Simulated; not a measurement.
**(Zr,Sn)O2: SnZr3O8**

A 24-atom cell of (Zr,Sn)O2 started in the polar orthorhombic (Pca2_1) structure, site fractions Zr 0.750, Sn 0.250, short-range order 0.00 among the nearest mixed sites of the first mixed sublattice (0 is random, a negative value favours unlike neighbours), space group Pc at the end, its cell sheared by up to 7° against the end member's.

The numbers are results of PBE (plane waves to 420 eV, PAW), not measurements. Scalar-relativistic, without spin–orbit coupling. Its k-point mesh 4×2×4, Fermi–Dirac width 0.01 eV.

- volume per atom: 12.13 Å³
- O–Zr bonds (within 1.22 times the sum of covalent radii): 2.188 Å on average, from 2.032 to 2.529 (42)
- O–Sn bonds (within 1.22 times the sum of covalent radii): 2.113 Å on average, from 2.034 to 2.320 (12)
- check of the structure type: not passed: over a tenth of the atoms count other neighbours than the ideal type within 1.2 times their shortest bond (scaled by covalent radii), so no mixing enthalpy is given
- PBE gap over the mesh and listed points off it: 2.99 eV

```
CELL_PARAMETERS angstrom
      5.46081     0.00000     0.33208
      0.00000    10.31712     0.00000
      0.31655     0.00000     5.18676
ATOMIC_POSITIONS crystal
  Sn 0.56094 0.38619 0.28988
  Zr 0.53683 0.89121 0.31733
  Zr 0.96778 0.35948 0.75788
  Zr 0.95897 0.85757 0.77841
  Zr 0.46778 0.14052 0.75788
  Zr 0.45897 0.64243 0.77841
  Sn 0.06094 0.11381 0.28988
  Zr 0.03683 0.60879 0.31733
  O  0.88704 0.46978 0.10011
  O  0.87931 0.97141 0.12008
  O  0.69128 0.49039 0.58784
  O  0.67963 0.98468 0.62127
  O  0.19128 0.00961 0.58784
  O  0.17963 0.51532 0.62127
  O  0.38704 0.03022 0.10011
  O  0.37931 0.52859 0.12008
  O  0.29315 0.26519 0.48409
  O  0.28094 0.75937 0.51398
  O  0.13135 0.22450 0.96477
  O  0.13278 0.72822 0.00035
  O  0.63135 0.27550 0.96477
  O  0.63278 0.77178 0.00035
  O  0.79315 0.23481 0.48409
  O  0.78094 0.74063 0.51398
```
